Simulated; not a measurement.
Cl on the 1x1 (111) surface of ScAl3 (cut with top plane 3 Al + Sc), one in a 1x1 cell, energies for each (29.2 Å²). Energies are against ½ Cl2(g), without zero-point or thermal terms; each row is named by its start.

Host crystal: ScAl3, a metal or without a clear band gap (PBE).

Calculation: PBE (plane waves to 420 eV, PAW).

Set-up: 17 atoms, 7.4 Å thick at the start under the adsorbate (thin: gaps and levels are the slab's own); mesh 6x6x1; 0.1 eV smearing; dipole correction on; 8 atoms held, the rest relaxed; each run with such symmetry as its start has; no spin, no spin-orbit, no U, no dispersion correction.

A negative adsorption energy means that the adsorbate is more stable on the surface than in its reference. Starts that drift may end in the same place. Heights count from the host atoms within 0.3 Å of the top one.

| starting site | E_ads (eV) | height (Å) | nearest host atom (Å) | bonded to | Δ work function (eV) | lateral drift (Å) |
|---|---|---|---|---|---|---|
| top Al | -1.84 | 2.28 | Al 2.23 | Al | 0.87 | 0.3 |
| top Sc | -2.08 | 2.47 | Sc 2.32 | Sc | 1.52 | 0.0 |
| hollow Al-Al-Sc over Al at depth 4.9 Å | -2.35 | 1.93 | Sc 2.55 | Sc, with 2 Al at 2.61 Å | 0.21 | 0.0 |
| hollow Al-Al-Sc over Al at depth 2.5 Å | -2.19 | 1.98 | Sc 2.52 | Sc, with 2 Al at 2.66 Å | 0.20 | 0.1 |
| bridge Al-Al (span 2.9 Å) | -2.35 | 1.92 | Sc 2.55 | Sc, with 2 Al at 2.61 Å | 0.20 | 0.8 |
